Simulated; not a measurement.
Input:

End structure of the 1x1 (0001) surface of hexagonal WC (cut with top plane W):

```
CELL_PARAMETERS angstrom
      2.92206     0.00000     0.00000
     -1.46103     2.53057     0.00000
      0.00000     0.00000    28.00000
ATOMIC_POSITIONS crystal
  W  0.00000 0.00000 0.34912
  C  0.66667 0.33333 0.39763
  W  0.00000 0.00000 0.44911
  C  0.66667 0.33333 0.50000
  W  0.00000 0.00000 0.55089
  C  0.66667 0.33333 0.60237
  W  0.00000 0.00000 0.65088
```

Model: 7-atom slab, 8.4 Å thick at the start (thin: gaps and levels are the slab's own), 12x12x1 mesh, Fermi-Dirac 0.1 eV, dipole correction, 3 atoms held, the rest relaxed; symmetry of the start imposed; no spin, no spin-orbit, no U.

Estimate the work function of the top face that PBE returns for this input.

4.90 eV
